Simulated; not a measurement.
## wurtzite GaN: the defect N vacancy (broken-bond start)

Method: PBE, PAW (plane waves to 420 eV). A 3×2×2 supercell of 96 sites was used; the energies come from a 2×2×2 shifted sampling of its zone. Sites at the start: the N site; a neighbour pushed 0.95 Å away from the vacancy, along c. Energies of charged states are corrected for periodic images (point charge plus alignment at distant sites). Dielectric constants: PBE linear response of the host. Host gap at this level: 1.71 eV. A cell of this size leaves errors of a few tenths of an eV. Levels are measured in PBE's own, too narrow, gap. Spin–orbit coupling is left out. Each state is the lowest found from its start.

Formation energies E_f are given with the Fermi level at the valence-band maximum. Chemical conditions: Ga-rich (Δμ(N) = -0.88 eV; only phases computed here count, gases as isolated molecules at 0 K); N-rich (Δμ(N) = 0.00 eV; only phases computed here count, gases as isolated molecules at 0 K). Reference phases: N: N2 molecule in a box.

```
charge         moment (μB)  largest move off a lattice site (Å)  image correction with alignment (eV)  E_f, Ga-rich (eV)  E_f, N-rich (eV)
------  ------------------  -----------------------------------  ------------------------------------  -----------------  ----------------
+2*                    1.0                                 0.26                                     –                  –                 –
+1      not spin-polarised                                 0.05                                  0.08               0.53              1.41
0*                     1.0                                 0.06                                     –                  –                 –
```

* No level in the gap is given for these charges. At charge 0 the extra electron occupies the conduction band, so the state is shallow. At charge +2 the computed +2/+1 level falls below the valence-band maximum, but the large outward move of the Ga neighbours shows that the hole is at least partly on the defect. Charge +3 wasn't run, so the table doesn't settle which charge is stable near the valence band.

Flagged in the runs: a host whose relaxation on this sampling wasn't shown to rest.
